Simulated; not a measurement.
Start of a relaxation of Au-slab on WS2 (a run towards one local minimum of the spacing) (WS2 trigonal-prismatic (1H); with S of the lower layer towards Au of the upper; layers strained to one cell):

```xyz
57
Lattice="8.3589 0.0000 0.0000 -4.1794 7.2390 0.0000 0.0000 0.0000 31.1410" Properties=species:S:1:pos:R:3 pbc="T T T"
S      0.0000     4.8260     9.0000
S     -2.3883     6.8943     9.0000
S      2.3883     2.7577     9.0000
S      2.9853     5.8601     9.0000
S      4.7765     0.6894     9.0000
S      5.3736     3.7919     9.0000
S     -0.5971     1.7236     9.0000
W     -0.5971     6.5496    10.5700
W      1.1941     1.3789    10.5700
W      1.7912     4.4813    10.5700
W      6.5677     0.3447    10.5700
W      4.1794     2.4130    10.5700
W      4.7765     5.5154    10.5700
W     -1.1941     3.4471    10.5700
S      0.0000     4.8260    12.1400
S     -2.3883     6.8943    12.1400
S      2.3883     2.7577    12.1400
S      2.9853     5.8601    12.1400
S      4.7765     0.6894    12.1400
S      5.3736     3.7919    12.1400
S     -0.5971     1.7236    12.1400
Au     1.3932     0.8043    15.0400
Au     0.0000     3.2173    15.0400
Au    -1.3932     5.6303    15.0400
Au     4.1794     0.8043    15.0400
Au     2.7863     3.2173    15.0400
Au     1.3932     5.6303    15.0400
Au     6.9657     0.8043    15.0400
Au     5.5726     3.2173    15.0400
Au     4.1794     5.6303    15.0400
Au    -2.7863     6.4347    17.4071
Au     0.0000     1.6087    17.4071
Au    -1.3932     4.0217    17.4071
Au     0.0000     6.4347    17.4071
Au     2.7863     1.6087    17.4071
Au     1.3931     4.0217    17.4071
Au     2.7863     6.4347    17.4071
Au     5.5726     1.6087    17.4071
Au     4.1794     4.0217    17.4071
Au     0.0000     0.0000    19.7743
Au    -1.3932     2.4130    19.7743
Au    -2.7863     4.8260    19.7743
Au     2.7863     0.0000    19.7743
Au     1.3931     2.4130    19.7743
Au     0.0000     4.8260    19.7743
Au     5.5726     0.0000    19.7743
Au     4.1794     2.4130    19.7743
Au     2.7863     4.8260    19.7743
Au     1.3932     0.8043    22.1414
Au     0.0000     3.2173    22.1414
Au    -1.3932     5.6303    22.1414
Au     4.1794     0.8043    22.1414
Au     2.7863     3.2173    22.1414
Au     1.3932     5.6303    22.1414
Au     6.9657     0.8043    22.1414
Au     5.5726     3.2173    22.1414
Au     4.1794     5.6303    22.1414
```

These are PBE+D3(BJ) (plane waves to 420 eV, PAW) values and carry that method's errors. No spin–orbit coupling. Its k-point mesh 5×5×1, Fermi–Dirac width 0.05 eV. A dipole correction is on.

Held fixed: the whole cell; x and y of atoms 40, 41, 42, 43, 44, 45, 46, 47, 48, 49, 50, 51, 52, 53, 54, 55, 56, 57 are held; free forces relaxed under 0.02 eV/Å.

Task: What does it relax into, and how much energy is released?

Result: The energy falls by 1.322 eV, and the end has space group P3, which the start had and the run cannot lower; the largest move of an atom within the cell is 0.343 Å (Au49).

```xyz
57
Lattice="8.3589 0.0000 0.0000 -4.1794 7.2390 0.0000 0.0000 0.0000 31.1410" Properties=species:S:1:pos:R:3 pbc="T T T"
S      0.0000     4.8260     8.8486
S     -2.3906     6.8960     8.8516
S      2.3884     2.7580     8.8510
S      2.9880     5.8614     8.8516
S      4.7762     0.6894     8.8510
S      5.3737     3.7916     8.8510
S     -0.5973     1.7207     8.8516
W     -0.5988     6.5491    10.4263
W      1.1941     1.3809    10.4295
W      1.7917     4.4831    10.4263
W      6.5659     0.3437    10.4295
W      4.1794     2.4130    10.4282
W      4.7782     5.5144    10.4295
W     -1.1928     3.4458    10.4263
S      0.0000     4.8260    12.0000
S     -2.3875     6.8952    12.0016
S      2.3920     2.7669    12.0013
S      2.9857     5.8590    12.0016
S      4.7667     0.6881    12.0013
S      5.3796     3.7841    12.0013
S     -0.5982     1.7238    12.0016
Au     1.3971     0.7947    14.9134
Au     0.0046     3.2176    14.9123
Au    -1.3952     5.6262    14.9123
Au     4.1846     0.8022    14.8373
Au     2.7819     3.2140    14.8373
Au     1.3906     5.6342    14.9123
Au     6.9721     0.8126    14.9134
Au     5.5719     3.2229    14.8373
Au     4.1691     5.6317    14.9134
Au    -2.7884     6.4328    17.4563
Au     0.0027     1.6077    17.4563
Au    -1.3964     4.0197    17.4330
Au    -0.0001     6.4384    17.4330
Au     2.7900     1.6079    17.4078
Au     1.3964     4.0199    17.4330
Au     2.7858     6.4375    17.4563
Au     5.5714     1.6123    17.4078
Au     4.1769     4.0188    17.4078
Au     0.0000     0.0000    19.9269
Au    -1.3931     2.4130    19.9017
Au    -2.7863     4.8260    19.9019
Au     2.7863     0.0000    19.9017
Au     1.3931     2.4130    19.9019
Au     0.0000     4.8260    19.9004
Au     5.5726     0.0000    19.9019
Au     4.1794     2.4130    19.8754
Au     2.7863     4.8260    19.9017
Au     1.3931     0.8043    22.4846
Au     0.0000     3.2173    22.4759
Au    -1.3931     5.6303    22.4759
Au     4.1794     0.8043    22.4663
Au     2.7863     3.2173    22.4663
Au     1.3931     5.6303    22.4759
Au     6.9657     0.8043    22.4846
Au     5.5726     3.2173    22.4663
Au     4.1794     5.6303    22.4846
```
